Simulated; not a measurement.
## A computed series for YN: response to strain

The parent structure is YN in the rock salt structure (space group Fm-3m, No. 225; a = 4.896 Å). Axes: x, y, z lie along the cube axes.

Strains are applied to the cell and any free atomic positions relax.

Computed with DFT with r2SCAN, PAW potentials and a 500 eV plane-wave cutoff, no spin-orbit coupling.

Candidates:
(a) isotropic strain −0.54 %
(b) uniaxial strain ε_yy = +2.49 %
(c) uniaxial strain ε_yy = −3.72 %

Base values:

| Item | Value |
|---|---|
| Smallest direct gap | 0.98 eV |

### Question
Order them by smallest direct gap, lowest first.

### Answer
(c) uniaxial strain ε_yy = −3.72 % (0.76 eV), (a) isotropic strain −0.54 % (0.94 eV), (b) uniaxial strain ε_yy = +2.49 % (1.00 eV)

No phonon test of stability was made.
